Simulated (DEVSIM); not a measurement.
System: Cr/ZrO2/p-Si capacitor, at 400 K.

| layer (left to right) | material | thickness (nm) | Na (cm⁻³) |
|---|---|---|---|
| 1 | ZrO2 | 29.0 | - |
| 2 | Si | 1100 | 2.9e17 |

Metal gate on the left, work function 4.5 eV. Fixed charge at the semiconductor interface 1.9e10 cm⁻² (in units of +e); no interface traps.

The device is made up for the run: typed textbook-type constants, with dimensions and the other settings drawn at random. Values at 300 K; Nc and Nv go as T^1.5, mobilities as T to minus their exponent, the gap by Varshni's rule with the affinity fixed.

```tsv
parameter	ZrO2	Si
gap (eV)	5.7	1.124
affinity (eV)	2.6	4.05
permittivity	25	11.7
Nc (cm⁻³)	-	2.86e19
Nv (cm⁻³)	-	3.1e19
Varshni α (eV/K)	-	0.000473
Varshni β (K)	-	636
```

Model (solved in DEVSIM): 1D Poisson equation in equilibrium, Boltzmann statistics, complete ionisation; no quantum confinement or tunnelling. Metal contacts follow the ideal Schottky-Mott rule: no Fermi-level pinning, no interface dipoles.

The substrate doping was swept, all else fixed.

```csv
substrate doping (cm^-3),minimum of the low-frequency capacitance (μF/cm²),flat-band voltage (V),threshold voltage (band bending 2φF) (V)
1.4e16,0.0528,-0.37,0.23
2.9e16,0.0706,-0.40,0.29
5.8e16,0.0914,-0.42,0.36
1.4e17,0.127,-0.45,0.48
2.9e17,0.165,-0.47,0.62
5.8e17,0.207,-0.50,0.81
```

From the first row to the last the minimum of the low-frequency capacitance goes from 0.0528 to 0.207. From the first row to the last the flat-band voltage goes from -0.37 to -0.50.
